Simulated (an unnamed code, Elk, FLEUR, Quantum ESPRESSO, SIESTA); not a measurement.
# Br (Cmce, 4 atoms in the cell) computed with different codes at matched settings

Self-consistent single point.

```yaml
crystal:
  lattice:
    - [2.28883, -3.40770, 0.00000]
    - [2.28883, 3.40770, 0.00000]
    - [0.00000, 0.00000, 8.91010]
  atoms:
    - { symbol: Br, position: [0.86100, 0.86100, 0.88900] }
    - { symbol: Br, position: [0.63900, 0.63900, 0.38900] }
    - { symbol: Br, position: [0.36100, 0.36100, 0.61100] }
    - { symbol: Br, position: [0.13900, 0.13900, 0.11100] }
```

Shared settings, as the unnamed code writes them: kpoints.mp_grid.grid = 5 5 2; magnetization.spin_orbit = true; scf.occupations.method = fermi_dirac; scf.occupations.width = 0.02 eV. Potentials and cutoffs stand in the table.

| code | model | pressure (GPa) | largest force (eV/Å) | gap on the mesh (eV) | cutoff |
|---|---|---|---|---|---|
| Elk | PBE, spin-orbit coupling in second variation, all-electron FP-LAPW, Elk's shipped species files, default APW+lo basis | – | – | 1.519 | default |
| unnamed code | PBE with spin-orbit coupling, default PAW files | 0.13 | 0.177 | 1.533 | default |
| Quantum ESPRESSO | PBE, spin-orbit coupling, PseudoDojo fully relativistic norm-conserving (PBE) pseudopotentials | 0.14 | 0.197 | 1.505 | 50 Ry |
| FLEUR | PBE, all-electron FLAPW (FLEUR), scalar-relativistic valence with spin-orbit coupling in second variation | – | – | 1.532 | Kmax 3.9 1/bohr |
| SIESTA | GGA PBE with spin-orbit coupling, numerical atomic orbitals DZP, PseudoDojo PBE fully relativistic norm-conserving potentials (rewritten from UPF to PSML) | – | 0.678 | 1.481 | grid 350 Ry |

A dash marks a value that a program does not give, or that is left out as unsure.

Gaps are read on the mesh.

The spread over the programs that give each value: pressure within 0.02 GPa; largest force within 0.501 eV/Å; gap on the mesh within 0.052 eV.

SIESTA uses small atom-centred bases, whose incompleteness enters pressures, forces and empty levels differently from a plane-wave cutoff. Elk and FLEUR treat all electrons, but the usual bases taken here (sphere radii, linearisation, local orbitals, empty states) were not tested for convergence, so the values are no reference for the others. In the force vectors, SIESTA (by 0.517) lies more than 0.08 eV/Å from the median of the plane-wave programs.

The starting cell has typed, rounded lattice constants, without a prior relaxation at this level. Its lattice was rescaled by a random factor within 2.5 % of one.

Left out of this page: ABINIT (with a known weakness of the program).

Keys are those of the unnamed code.
